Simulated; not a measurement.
Base system: As in the A7 type structure (space group R-3m, No. 166; a = 3.7835 Å, c = 10.1093 Å (hexagonal axes)).

Method: DFT with PBE-D3(BJ), PAW potentials and a 420 eV plane-wave cutoff, no SOC.

One change was made to it. Results:

```json
[
 {"quantity": "density", "base": "5.96 g/cm³", "after": "5.48 g/cm³"},
 {"quantity": "gap between layers", "base": "–", "after": "2.61 Å"},
 {"quantity": "layer repeat distance", "base": "–", "after": "3.98 Å"},
 {"quantity": "energy relative to the base (σ→0) (to 0.01 eV only: unlike meshes or grids)", "base": "0.00 eV/atom", "after": "+0.05 eV/atom"}
]
```

Q: Which change produced these results? (a₁ and a₂ are the shortest in-plane lattice vectors, here taken at an acute angle to each other.)
(A) one layer a cell, next layer shifted by [0, 0], start P-3m1
(B) two layers a cell, second turned by 180° and shifted by [0, 0], start P6_3mc
(C) one layer a cell, next layer shifted by 2(a₁+a₂)/3, start R-3m
(D) two layers a cell, second shifted by (a₁+a₂)/3, start P-3m1
(E) two layers a cell, second turned by 180° and shifted by 2(a₁+a₂)/3, start P6_3/mmc

A: B, two layers a cell, second turned by 180° and shifted by [0, 0], start P6_3mc. For comparison, the gap between layers in the other runs: two layers a cell, second shifted by (a₁+a₂)/3, start P-3m1 gives 3.46 Å (the wider of its two unequal gaps); two layers a cell, second turned by 180° and shifted by 2(a₁+a₂)/3, start P6_3/mmc gives 3.81 Å; one layer a cell, next layer shifted by [0, 0], start P-3m1 gives 2.78 Å; one layer a cell, next layer shifted by 2(a₁+a₂)/3, start R-3m gives 2.08 Å.

No symmetry-breaking start was tried, so stability is untested.
